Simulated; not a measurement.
bcc V (0 0 1) on zinc-blende AlAs (0 0 1) (film strained to the substrate, started from cuts of the bulks and a machine-learned relaxation; slabs Al6As5 and V16, which can lie off the formulas)

A periodic stack without vacuum, bcc V (0 0 1) on zinc-blende AlAs (0 0 1) (film strained to the substrate, started from cuts of the bulks and a machine-learned relaxation; slabs Al6As5 and V16, which can lie off the formulas): substrate slab Al6As5, film V16, surface cells [[1, 0], [1, 1]] and [[-1, 1], [-1, -1]], film strained by -4.4 and -4.4 %, outermost planes Al/Al and V/V as cut, which need not be the usual terminations and can put a slab off its formula.

The start was prepared with a machine-learned potential, and the result is one local minimum, with the in-plane cell held and forces under 0.04 eV/Å; the film can end far from its bulk form.

Level of theory: PBE (plane waves to 420 eV, PAW). Spin–orbit coupling is left out; the runs are not spin-polarised; PBE gaps are too small against experiment. Its k-point mesh 8×8×1, Fermi–Dirac width 0.05 eV.

| Property | Value |
|---|---|
| interface area | 16.4 Å² |
| period | 27.68 Å |
| heights between the nearest atoms of the two slabs at the two interfaces | 1.69 and 1.69 Å |
| As–V contacts across the interfaces within 1.22 times the sum of covalent radii | 10, mean 2.77 Å |
| Al–V contacts across the interfaces within 1.22 times the sum of covalent radii | 8, mean 2.79 Å |
| hole barrier (PBE) | 0.80 eV |
| electron barrier (PBE) | 0.71 eV |

```yaml
crystal:
  lattice:
    - [4.05003, -0.00078, 0.07892]
    - [-0.00065, 4.05004, 0.08073]
    - [1.24739, -0.76837, 27.69494]
  atoms:
    - { symbol: Al, position: [0.11873, 0.00135, 0.12360] }
    - { symbol: Al, position: [0.31334, 0.34478, 0.04747] }
    - { symbol: Al, position: [0.03903, 0.94265, 0.33156] }
    - { symbol: Al, position: [0.58062, 0.43292, 0.22821] }
    - { symbol: Al, position: [0.03735, 0.29858, 0.51232] }
    - { symbol: Al, position: [0.41809, 0.45615, 0.43617] }
    - { symbol: As, position: [0.84468, 0.80037, 0.03946] }
    - { symbol: As, position: [0.05763, 0.44007, 0.27988] }
    - { symbol: As, position: [0.59906, 0.93011, 0.17588] }
    - { symbol: As, position: [0.57878, 0.77302, 0.52030] }
    - { symbol: As, position: [0.51590, 0.95004, 0.38389] }
    - { symbol: V, position: [0.00805, 0.29381, 0.63824] }
    - { symbol: V, position: [0.51214, 0.79180, 0.63875] }
    - { symbol: V, position: [0.05284, 0.80401, 0.58119] }
    - { symbol: V, position: [0.51163, 0.28589, 0.58209] }
    - { symbol: V, position: [0.96003, 0.29813, 0.75130] }
    - { symbol: V, position: [0.46124, 0.79604, 0.75115] }
    - { symbol: V, position: [0.98767, 0.79474, 0.69362] }
    - { symbol: V, position: [0.48453, 0.29389, 0.69350] }
    - { symbol: V, position: [0.90864, 0.30310, 0.86622] }
    - { symbol: V, position: [0.40964, 0.80540, 0.86622] }
    - { symbol: V, position: [0.93583, 0.79939, 0.80875] }
    - { symbol: V, position: [0.43465, 0.30189, 0.80837] }
    - { symbol: V, position: [0.84171, 0.29580, 0.97856] }
    - { symbol: V, position: [0.36255, 0.83533, 0.97771] }
    - { symbol: V, position: [0.88437, 0.80586, 0.92101] }
    - { symbol: V, position: [0.38180, 0.31054, 0.92155] }
```
